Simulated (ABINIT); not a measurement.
**A self-consistent single point of BeS (F-43m, 2 atoms in the cell) with ABINIT**

Level of theory: PBE, norm-conserving pseudopotentials (PseudoDojo nc-sr-05 PBE standard) (plane waves; ABINIT).

Input as run:

```
# BeS, PseudoDojo nc-sr-05 PBE standard
pp_dirpath "./"
pseudos "Be.upf, S.upf"
acell 6.6289278397 6.6289278397 6.6289278397
rprim
        -0.0000000000    0.7071067812    0.7071067812
         0.7071067812    0.0000000000    0.7071067812
         0.7071067812    0.7071067812   -0.0000000000
natom 2
ntypat 2
znucl 4 16
typat 1 2
xcart
         0.0000000000    0.0000000000    0.0000000000
         7.0310397412    7.0310397412    7.0310397412
ecut 44 Ha
ixc 11
occopt 7
tsmear 0.05 eV
nband 10
kptopt 1
ngkpt 8 8 8
nshiftk 1
shiftk 0 0 0
nstep 60
tolvrs 1.0e-11
prtwf 0
prtden 0
enunit 1
```

Output (repeated stretches shortened):

```
 Symmetries : space group F-4 3 m (#216); Bravais cF (face-center cubic)

 -outvars: echo values of preprocessed input variables --------
            acell      6.6289278397E+00  6.6289278397E+00  6.6289278397E+00 Bohr
             ecut      4.40000000E+01 Hartree
           enunit           1
              ixc          11
         kptrlatt        8    0    0      0    8    0      0    0    8
          kptrlen      5.30314227E+01
            natom           2
            nband          10
            ngfft          40      40      40
             nkpt          29
            nstep          60
             nsym          24
           ntypat           2
           occopt           7
            rprim     -0.0000000000E+00  7.0710678120E-01  7.0710678120E-01
                       7.0710678120E-01  0.0000000000E+00  7.0710678120E-01
                       7.0710678120E-01  7.0710678120E-01 -0.0000000000E+00
          spgroup         216
           tolvrs      1.00000000E-11
           tsmear      1.83746627E-03 Hartree
            typat      1  2
             xred      0.0000000000E+00  0.0000000000E+00  0.0000000000E+00
                       7.5000000000E-01  7.5000000000E-01  7.5000000000E-01
            znucl        4.00000   16.00000

== DATASET  1 ==================================================================

 Exchange-correlation functional for the present dataset will be:
  GGA: Perdew-Burke-Ernzerhof functional - ixc=11
 Citation for XC functional:
  J.P.Perdew, K.Burke, M.Ernzerhof, PRL 77, 3865 (1996)

 Real(R)+Recip(G) space primitive vectors, cartesian coordinates (Bohr,Bohr^-1):
 R(1)=  0.0000000  4.6873598  4.6873598  G(1)= -0.1066699  0.1066699  0.1066699
 R(2)=  4.6873598  0.0000000  4.6873598  G(2)=  0.1066699 -0.1066699  0.1066699
 R(3)=  4.6873598  4.6873598  0.0000000  G(3)=  0.1066699  0.1066699 -0.1066699
 Unit cell volume ucvol=  2.0597517E+02 bohr^3
 Angles (23,13,12)=  6.00000000E+01  6.00000000E+01  6.00000000E+01 degrees

 getcut: wavevector=  0.0000  0.0000  0.0000  ngfft=  40  40  40
         ecut(hartree)=     44.000   => boxcut(ratio)=   2.02081

12 -101130 1 -1 1358                          pspcod,pspxc,lmax,lloc,mmax
     nproj     2     2     0

12 -101130 2 -1 1148                          pspcod,pspxc,lmax,lloc,mmax
     nproj     2     2     2

   1.21395940E+02                                ecore*ucvol(ha*bohr**3)

_setup2: Arith. and geom. avg. npw (full set) are    2871.545    2871.527

--- !BeginCycle
solver: {iscf: 7, nstep: 60, nline: 4, wfoptalg: 0, }
tolerances: {tolvrs: 1.00E-11, }
...

     iter   Etot(hartree)      deltaE(h)  residm     vres2
 ETOT  1  -25.019218726372    -2.502E+01 5.027E-02 2.387E+01
 ETOT  2  -25.036049139521    -1.683E-02 1.388E-02 2.602E+00
 ETOT  3  -25.036332876203    -2.837E-04 1.727E-03 8.359E-02
 ETOT  4  -25.036339919198    -7.043E-06 1.860E-03 1.139E-03
 ETOT  5  -25.036339956502    -3.730E-08 1.006E-04 6.567E-05
 ETOT  6  -25.036339958354    -1.852E-09 1.025E-04 3.071E-06
 ETOT  7  -25.036339958474    -1.193E-10 3.781E-05 3.244E-08
 ETOT  8  -25.036339958474    -9.734E-13 3.149E-05 1.667E-09
 ETOT  9  -25.036339958474     3.055E-13 2.016E-05 2.015E-11
 ETOT 10  -25.036339958474     1.350E-13 1.720E-05 1.437E-13

 At SCF step   10       vres2   =  1.44E-13 < tolvrs=  1.00E-11 =>converged.

 Cartesian components of stress tensor (hartree/bohr^3)
  sigma(1 1)=  1.44379483E-04  sigma(3 2)=  0.00000000E+00
  sigma(2 2)=  1.44379483E-04  sigma(3 1)=  0.00000000E+00
  sigma(3 3)=  1.44379483E-04  sigma(2 1)=  0.00000000E+00

 ----iterations are completed or convergence reached----

 reduced coordinates (array xred) for    2 atoms
       0.000000000000      0.000000000000      0.000000000000
       0.750000000000      0.750000000000      0.750000000000
 cartesian forces (eV/Angstrom) at end:
    1      0.00000000000000     0.00000000000000    -0.00000000000000
    2     -0.00000000000000    -0.00000000000000     0.00000000000000
 frms,max,avg= 5.6563471E-27 8.8617929E-27   0.000E+00  0.000E+00  0.000E+00 e/A
 length scales=  6.628927839700  6.628927839700  6.628927839700 bohr
              =  3.507877530157  3.507877530157  3.507877530157 angstroms
 Fermi (or HOMO) energy (eV) =   3.84576   Average Vxc (eV)=  -9.66415
 Eigenvalues (   eV  ) for nkpt=  29  k points:
 kpt#   1, nband= 10, wtk=  0.00195, kpt=  0.0000  0.0000  0.0000 (reduced coord)
 -95.99359  -10.08739    3.16528    3.16528    3.16528    8.49371    8.84613    8.84613
   8.84613   15.69406
 prteigrs : prtvol=0 or 1, do not print more k-points.

--- !EnergyTerms
comment             : Components of total free energy in Hartree
kinetic             :  1.24900823602869E+01
hartree             :  3.88605986382089E+00
xc                  : -5.57737865497615E+00
Ewald energy        : -1.47687485388094E+01
psp_core            :  5.89371708454325E-01
local_psp           : -1.43055945852723E+01
non_local_psp       : -7.35013211197832E+00
internal            : -2.50363399584741E+01
'-kT*entropy'       : -6.51462897875103E-19
total_energy        : -2.50363399584741E+01
total_energy_eV     : -6.81273457059494E+02
band_energy         : -7.57220876835289E+00
...

-Cartesian components of stress tensor (GPa)         [Pressure= -4.2478E+00 GPa]
- sigma(1 1)=  4.24779034E+00  sigma(3 2)=  0.00000000E+00
- sigma(2 2)=  4.24779034E+00  sigma(3 1)=  0.00000000E+00
- sigma(3 3)=  4.24779034E+00  sigma(2 1)=  0.00000000E+00

 Calculation completed.
```

The run converged in 10 iterations.

The starting cell comes from a database of computed structures (which also holds hypothetical and non-ambient phases and stackings), without a prior relaxation at this level. Its lattice was rescaled by a random factor within 2.5 % of one. With a pressure of about -4 GPa the cell is away from its equilibrium volume at this level.
